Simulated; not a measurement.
**CdCu2GeSe4, response to strain**

The parent structure is CdCu2GeSe4 (space group I-42m, No. 121; a = 5.730 Å, c = 11.024 Å).

Strains are applied to the cell and any free atomic positions relax.

Calculations: unnamed code, PBEsol, PAW, cutoff 420 eV, spin-orbit coupling left out.

Notes on the quantities. energy relative to the base: free energy F; pressure: mean of the normal stresses, compression positive.

| change | energy relative to the base | shortest interatomic distance | pressure |
|---|---|---|---|
| base | 0 meV/atom | 2.382 Å | 0.0 GPa |
| isotropic strain −3.00 % | [?] | 2.308 Å | [?] |
| isotropic strain −2.25 % | +23 meV/atom | 2.326 Å | 5.3 GPa |
| isotropic strain −1.50 % | +10 meV/atom | 2.345 Å | 3.4 GPa |
| isotropic strain −0.75 % | +2.4 meV/atom | 2.364 Å | 1.6 GPa |

Task: Fill in the withheld entries from the trend.

Result: 
- isotropic strain −3.00 %, energy relative to the base: +43 meV/atom
- isotropic strain −3.00 %, pressure: 7.6 GPa

Whether these cells are dynamically stable was not tested. All final runs are without spin polarisation.
